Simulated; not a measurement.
Take In₂HgTe₄ (space group I-4, No. 82; a = 6.231 Å, c = 12.405 Å) as the base. Axes: x, y, z lie along a, b, c of the conventional cell.

Calculations: PBEsol, no SOC.

Strains are applied to the cell and any free atomic positions relax.

One change was made to it. Results:

```json
[
 {"quantity": "energy relative to the base (free energy F)", "base": "0 meV/atom", "after": "+0.3 meV/atom"},
 {"quantity": "valence-band top at Γ (three highest levels, from the VBM)", "base": "0.00, 0.00, -0.28 eV", "after": "0.00, 0.00, -0.27 eV"}
]
```

Task: Which of these changes matches the shifts?
A) uniaxial strain ε_zz = +3.00 %
B) uniaxial strain ε_zz = +2.25 %
C) uniaxial strain ε_zz = +0.75 %

Result: C, uniaxial strain ε_zz = +0.75 %. For comparison, the energy relative to the base in the other runs: uniaxial strain ε_zz = +3.00 % gives +3.7 meV/atom; uniaxial strain ε_zz = +2.25 % gives +2.1 meV/atom.

Spin-orbit coupling, missing from the scalar runs, can matter with Hg and Te. The levels and masses belong to the bands next to the band gap. Stability against distortions was not tested.
